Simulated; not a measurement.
Model: Si(100) 2x1 dimer surface, one row of 4 dimers, 5 layers, bottom layer H-capped and fixed, every top atom capped by H; cell 7.7 x 15.3 Å; one H replaced by OH; about 5 Å thick over the host's atoms, 24 atoms held; the lower dihydride is canted and the layers over it are shifted sideways by a few tenths of an Å, alike in all states. Level of theory: PBE-D3(BJ) (plane waves to 420 eV, PAW). k mesh 2 x 1 x 1. The slab states were run without spin polarisation. No Hubbard U. Slab thickness, cell and mesh are as stated and are not converged limits. Each barrier is the saddle point's height over the relaxed start (climbing-image NEB, finished by a saddle search where needed); no vibrational corrections are included. The ends were relaxed from one prepared geometry each.

The reaction: H2O attacks the fragment of TiCl4 (twice exchanged) and HCl forms, starting from the surface left by an earlier step (the surface fragment of TiCl4 exchanges a second ligand with a neighbouring Si-H group), after HCl has left.

Top of the path, atoms near the reaction:

| atom | x (Å) | y (Å) | z (Å) |
|---|---|---|---|
| Si(32) | 1.589 | 8.304 | 7.567 |
| Si(34) | 3.991 | 8.307 | 7.487 |
| H(61) | 1.117 | 12.159 | 9.010 |
| O(63) | 4.245 | 8.309 | 9.185 |
| Ti(a0) | 2.598 | 8.429 | 9.908 |
| Cl(a2) | 0.098 | 9.599 | 10.603 |
| Cl(a4) | 2.235 | 6.559 | 11.017 |
| O(c0) | 2.714 | 10.159 | 10.749 |
| H(c1) | 1.396 | 10.265 | 10.788 |
| H(c2) | 3.362 | 10.862 | 10.576 |

A partial Hessian moves only the atoms 32, 34, 63, a0, a2, c0, c1, c2; the rest stay at rest.

### Question
What modes does it give at the top, and is this a first-order saddle within these atoms?

### Answer
544i, 40, 52, 74, 86, 135, 147, 174, 202, 208, 249, 313, 360, 369, 396, 428, 513, 610, 675, 696, 759, 900, 1341, 3683 cm^-1. One clearly imaginary mode, so it is.

### Question
At the start the same atoms give 32, 63, 82, 106, 118, 154, 175, 186, 202, 215, 224, 277, 341, 370, 389, 401, 408, 467, 518, 661, 721, 1574, 3623, 3728 cm^-1. What is the zero-point correction to the barrier?

### Answer
Zero-point correction -0.16 eV, half the sum of the real modes at the top less that at the start, which turns the barrier of 0.71 eV into 0.54 eV.
